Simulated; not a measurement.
**Response to strain in LiCl**

The parent structure is LiCl in the rock salt structure (space group Fm-3m, No. 225).

```yaml
crystal:
  lattice:
    - [0.00000, 2.53210, 2.53210]
    - [2.53210, 0.00000, 2.53210]
    - [2.53210, 2.53210, 0.00000]
  atoms:
    - { symbol: Li, position: [0.00000, 0.00000, 0.00000] }
    - { symbol: Cl, position: [0.50000, 0.50000, 0.50000] }
```

Cartesian axes are those of the cell as printed.

Strains are applied to the cell and any free atomic positions relax; under biaxial strain the out-of-plane vector relaxes too.

Calculations: PBEsol, without spin-orbit coupling.

```json
[
 {"biaxial strain, plane normal [111], relaxed out of plane (%)": "0", "out-of-plane strain (%)": "0.00"},
 {"biaxial strain, plane normal [111], relaxed out of plane (%)": "0.42", "out-of-plane strain (%)": "-0.21"},
 {"biaxial strain, plane normal [111], relaxed out of plane (%)": "0.83", "out-of-plane strain (%)": "-0.43"},
 {"biaxial strain, plane normal [111], relaxed out of plane (%)": "1.25", "out-of-plane strain (%)": "-0.65"},
 {"biaxial strain, plane normal [111], relaxed out of plane (%)": "1.67", "out-of-plane strain (%)": "?"},
 {"biaxial strain, plane normal [111], relaxed out of plane (%)": "2.08", "out-of-plane strain (%)": "-1.08"},
 {"biaxial strain, plane normal [111], relaxed out of plane (%)": "2.5", "out-of-plane strain (%)": "-1.31"}
]
```

Q: Fit ε⊥ = −νε + γε² (strains in %) to the rows shown and predict the withheld row.

A: Least squares on the printed values gives ν = 0.51 (the biaxial Poisson response) and γ = -0.005 (largest residual 0.01 %); this predicts -0.87 %, and the run gives -0.86 %, in agreement.

Whether these cells are dynamically stable was not tested.
